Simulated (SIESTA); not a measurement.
Several settings converged on a (110) slab of HgSe (cut from a parent of space group no. 216; 8 atoms in the cell)

```
CELL_PARAMETERS angstrom
      6.09824     0.00000     0.00000
      0.00000     4.31211     0.00000
      0.00000     0.00000    20.46820
ATOMIC_POSITIONS crystal
  Hg 0.00000 0.25000 0.44733
  Hg 0.50000 0.75000 0.34199
  Hg 0.00000 0.25000 0.65801
  Hg 0.50000 0.75000 0.55267
  Se 0.25000 0.25000 0.34199
  Se 0.75000 0.75000 0.44733
  Se 0.25000 0.25000 0.55267
  Se 0.75000 0.75000 0.65801
```

Base method: GGA PBE, numerical atomic orbitals DZP, PseudoDojo PBE standard norm-conserving potentials (rewritten from UPF to PSML) in SIESTA 5.4.2.

Base settings: XC.functional = GGA; XC.authors = PBE; potentials = PseudoDojo PBE standard; PAO.BasisSize = DZP; PAO.EnergyShift = 0.01 Ry; MeshCutoff = 350 Ry; kgrid.MonkhorstPack = 2 3 1; OccupationFunction = FD; ElectronicTemperature = 0.02 eV; MaxSCFIterations = 150.

**The vacuum**

The mesh stays at the base's, so the ladder's end is converged at best in this setting alone.

Only quantities that move along the ladder and can be compared are tabulated; forces are left out, as grid noise moves with the cell; the gap is left out on so coarse a mesh.

| vacuum between outermost atoms (Å) | free energy less the last step's (meV/atom) |
|---|---|
| 3.0 | -132.79 |
| 4.0 | -27.15 |
| 5.0 | -3.31 |
| 6.0 | -1.67 |
| 7.0 | -0.49 |
| 8.0 | 0.09 |
| 10.0 | -0.14 |
| 12.0 | -0.09 |
| 14.0 | -0.05 |
| 17.0 | -0.19 |
| 20.0 | -0.29 |
| 25.0 | -0.23 |
| 30.0 | 0.00 |

Smallest vacuum between outermost atoms (Å) that holds the free energy within 1 meV/atom of the last step, with all finer ones: 7.0; the step before is off by 1.7 meV/atom.

**The k-point mesh**

Only quantities that move along the ladder and can be compared are tabulated.

| kgrid.MonkhorstPack | free energy less the last step's (meV/atom) | largest difference of a force vector from the last step's (eV/Å) |
|---|---|---|
| 1 2 1 | 72.91 | 0.304 |
| 2 2 1 | 97.17 | 0.246 |
| 2 3 1 | 19.95 | 0.071 |
| 3 4 1 | 5.13 | 0.020 |
| 4 5 1 | 1.56 | 0.007 |
| 4 6 1 | 0.56 | 0.003 |
| 5 7 1 | 0.22 | 0.001 |
| 6 8 1 | 0.09 | 0.001 |
| 7 9 1 | 0.04 | 0.000 |
| 8 11 1 | 0.01 | 0.000 |
| 9 12 1 | 0.00 | 0.000 |
| 10 14 1 | 0.00 | 0.000 |

Coarsest kgrid.MonkhorstPack that holds the forces within 0.005 eV/Å of the last step, with all finer ones: 4 6 1; the step before is off by 0.007 eV/Å.

Coarsest kgrid.MonkhorstPack that holds the free energy within 0.5 meV/atom of the last step, with all finer ones: 5 7 1; the step before is off by 0.56 meV/atom.

**The cutoff of the real-space grid**

The mesh stays at the base's, so the ladder's end is converged at best in this setting alone.

Only quantities that move along the ladder and can be compared are tabulated; the gap is left out on so coarse a mesh.

| MeshCutoff | free energy less the last step's (meV/atom) | largest difference of a force vector from the last step's (eV/Å) |
|---|---|---|
| 175 Ry (186 Ry used) | -20.24 | 0.014 |
| 210 Ry (214 Ry used) | -14.97 | 0.012 |
| 245 Ry (264 Ry used) | -7.20 | 0.010 |
| 298 Ry (304 Ry used) | -5.20 | 0.004 |
| 350 Ry (372 Ry used) | -3.02 | 0.011 |
| 420 Ry (432 Ry used) | -1.84 | 0.005 |
| 525 Ry (535 Ry used) | -0.69 | 0.009 |
| 700 Ry (743 Ry used) | 0.00 | 0.000 |

State of the free energy at the end of the ladder: still drifting one way, by 1.8 meV/atom over the last two steps, so the last step is no safe reference.

On the base run: the starting cell has typed, rounded lattice constants, without a prior relaxation at this level. The slab is cut from that crystal, and its faces are unrelaxed. Its lattice was rescaled by up to half a per cent. Spin polarisation is off, though cut faces can carry moments; a gap of a slab can lie between surface states. Values carry the incompleteness of an atom-centred basis. In the base run, forces exceed 1 eV/Å.

Left out of this page: 1 run of the series outside the window shown, repeating another row's setting, or not comparable.
